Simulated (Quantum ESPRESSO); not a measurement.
**A series of runs on NaI (Fm-3m, 2 atoms in the cell)**

```yaml
crystal:
  lattice:
    - [0.00000, 3.16619, 3.16619]
    - [3.16619, 0.00000, 3.16619]
    - [3.16619, 3.16619, 0.00000]
  atoms:
    - { symbol: Na, position: [0.00000, 0.00000, 0.00000] }
    - { symbol: I, position: [0.50000, 0.50000, 0.50000] }
```

Base run A: PBE, GBRV 1.5 ultrasoft (PBE) pseudopotentials (Quantum ESPRESSO 7.5), self-consistent single point.

Its settings: ecutwfc = 40 Ry; ecutrho = 200 Ry; occupations = fixed; potentials = {Na: na_pbe_v1.5.uspp.F.UPF, I: i_pbe_v1.uspp.F.UPF}; K_POINTS = automatic 6 6 6 0 0 0; nbnd = 12; conv_thr = 1e-08 Ry; mixing_beta = 0.4.

The starting cell comes from a database of computed structures (which also holds hypothetical and non-ambient phases and stackings), without a prior relaxation at this level. Its lattice was rescaled by a random factor within 2.5 % of one. Spin-orbit coupling is off. In runs B, F and G both atoms are shifted together by (0.00351, 0.002173, 0) in fractional coordinates. This leaves the crystal the same, but takes the atoms off the symmetric points of the real-space grid. The exact forces are zero by symmetry in all runs, so the small forces in B, F and G are numerical noise, and their k-point counts are higher because fewer symmetries are used.

ΔF is the free energy per atom less that of run A. A dash stands where there is no value to compare (another energy zero or no entropy term, no result, no spin, no clean gap, or a mesh too coarse for one). Total energies depend on the potentials, the functional and any Hubbard or dispersion term, so they are compared only between runs that share all of them.

Runs:
- B: tstress: true → default; ecutwfc: 40 Ry → 90 Ry; ecutrho: 200 Ry → default; pseudopotentials: {Na: na_pbe_v1.5.uspp.F.UPF, I: i_pbe_v1.uspp.F.UPF} → {Na: Na.upf, I: I.upf}; K_POINTS: automatic 6 6 6 0 0 0 → automatic 3 3 3 0 0 0; input_dft: default → hse; and 3 further keys [HSE06]
- C: K_POINTS: automatic 6 6 6 0 0 0 → automatic 3 3 3 0 0 0
- D: K_POINTS: automatic 6 6 6 0 0 0 → automatic 4 4 4 0 0 0
- E: K_POINTS: automatic 6 6 6 0 0 0 → automatic 5 5 5 0 0 0
- F: tstress: true → default; ecutwfc: 40 Ry → 90 Ry; ecutrho: 200 Ry → default; pseudopotentials: {Na: na_pbe_v1.5.uspp.F.UPF, I: i_pbe_v1.uspp.F.UPF} → {Na: Na.upf, I: I.upf}; K_POINTS: automatic 6 6 6 0 0 0 → automatic 3 3 3 0 0 0; input_dft: default → pbe0; and 3 further keys [PBE0]
- G: tstress: true → default; ecutwfc: 40 Ry → 63 Ry; ecutrho: 200 Ry → default; pseudopotentials: {Na: na_pbe_v1.5.uspp.F.UPF, I: i_pbe_v1.uspp.F.UPF} → {Na: Na.upf, I: I.upf}; K_POINTS: automatic 6 6 6 0 0 0 → automatic 4 4 4 0 0 0; input_dft: default → hse; and 3 further keys [HSE06]

```tsv
run	ΔF (meV/atom)	largest force (eV/Å)	gap on the mesh (eV)	k-points
A	0.00	0.000	3.825	16
B	–	0.004	4.800	14
C	26.5	0.000	3.813	4
D	3.6	0.000	3.823	8
E	0.48	0.000	3.825	10
F	–	0.005	5.515	14
G	–	0.008	4.810	36
```

Run B against A: The gap on the mesh goes from 3.825 to 4.800 eV.

Run G against A: The gap on the mesh goes from 3.825 to 4.810 eV.
